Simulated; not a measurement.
Levels about the gap of amorphous Ga$_{20}$La$_{8}$S$_{42}$ (70 atoms in a cell of 1662 Å³, 3.85 g/cm³; zone centre alone, so wide bands show as single levels with stretches between that a denser mesh fills), at the geometry that PBE-D3(BJ) relaxed, where it gives 0.0 GPa on a denser mesh. The participation number counts the atoms over which a state spreads; weights are charges in smoothed Voronoi cells. Neighbours are counted by distance among all elements, so the high counts of La and Ga include nearby metal atoms and aren't coordination numbers by sulfur. The levels come from a single point, so bond lengths are those of that geometry. Method of the levels: r2SCAN, scalar-relativistic without spin-orbit coupling. Sampling: the zone centre alone; Fermi-Dirac width 0.05 eV; no spin polarisation. At PBE the levels at the filled edge of the gap are localised (band-tail or defect states).

The cell was made by melting and quenching with the CHGNet potential and then relaxed with DFT. The hot cell started wider than the set density and was brought back towards it in steps. It is the lowest in DFT energy of 3 quenches. It is a model cell: composition and starting density were chosen by hand, and all elements were melted together. The geometry includes D3(BJ) dispersion. Its density started from a set value of 3.31 and ended at 3.85 g/cm³. Cooling (nominally 66 K/ps over its main leg) ran many orders faster than in experiment, which tends to leave more defects and strain. One small periodic cell is one sample of the glass; other quenches scatter about these values. Volume and shape were free in the relaxation.

```json
[
 {"E - E(highest filled), eV": "-0.61", "filling": "filled", "participation number": "22.3", "largest on": "S, 3 neighbours", "weight S": "0.89", "weight La": "0.04", "weight Ga": "0.07"},
 {"E - E(highest filled), eV": "-0.58", "filling": "filled", "participation number": "30.6", "largest on": "S, 3 neighbours", "weight S": "0.88", "weight La": "0.05", "weight Ga": "0.08"},
 {"E - E(highest filled), eV": "-0.49", "filling": "filled", "participation number": "19.6", "largest on": "S, 3 neighbours", "weight S": "0.86", "weight La": "0.06", "weight Ga": "0.08"},
 {"E - E(highest filled), eV": "-0.46", "filling": "filled", "participation number": "13.2", "largest on": "S, 3 neighbours", "weight S": "0.87", "weight La": "0.07", "weight Ga": "0.07"},
 {"E - E(highest filled), eV": "-0.18", "filling": "filled", "participation number": "18.2", "largest on": "S, 3 neighbours", "weight S": "0.79", "weight La": "0.05", "weight Ga": "0.16"},
 {"E - E(highest filled), eV": "-0.04", "filling": "filled", "participation number": "18.8", "largest on": "S, 3 neighbours", "weight S": "0.81", "weight La": "0.05", "weight Ga": "0.14"},
 {"E - E(highest filled), eV": "0.00", "filling": "filled", "participation number": "5.5", "largest on": "S, 2 neighbours", "weight S": "0.88", "weight La": "0.01", "weight Ga": "0.11"},
 {"E - E(highest filled), eV": "2.07", "filling": "empty", "participation number": "29.7", "largest on": "La, 14 neighbours", "weight S": "0.49", "weight La": "0.20", "weight Ga": "0.31"},
 {"E - E(highest filled), eV": "2.20", "filling": "empty", "participation number": "39.7", "largest on": "Ga, 7 neighbours", "weight S": "0.51", "weight La": "0.21", "weight Ga": "0.28"},
 {"E - E(highest filled), eV": "2.24", "filling": "empty", "participation number": "23.8", "largest on": "Ga, 4 neighbours", "weight S": "0.48", "weight La": "0.22", "weight Ga": "0.31"},
 {"E - E(highest filled), eV": "2.40", "filling": "empty", "participation number": "24.6", "largest on": "La, 13 neighbours", "weight S": "0.42", "weight La": "0.32", "weight Ga": "0.27"},
 {"E - E(highest filled), eV": "2.48", "filling": "empty", "participation number": "28.6", "largest on": "La, 13 neighbours", "weight S": "0.46", "weight La": "0.29", "weight Ga": "0.25"},
 {"E - E(highest filled), eV": "2.53", "filling": "empty", "participation number": "11.5", "largest on": "La, 13 neighbours", "weight S": "0.40", "weight La": "0.40", "weight Ga": "0.19"},
 {"E - E(highest filled), eV": "2.54", "filling": "empty", "participation number": "6.3", "largest on": "La, 13 neighbours", "weight S": "0.31", "weight La": "0.54", "weight Ga": "0.15"}
]
```

Most localised among these is the filled level at +0.00 eV, on a S atom, which has 2 neighbours (Ga 2.22 Å, Ga 2.23 Å).
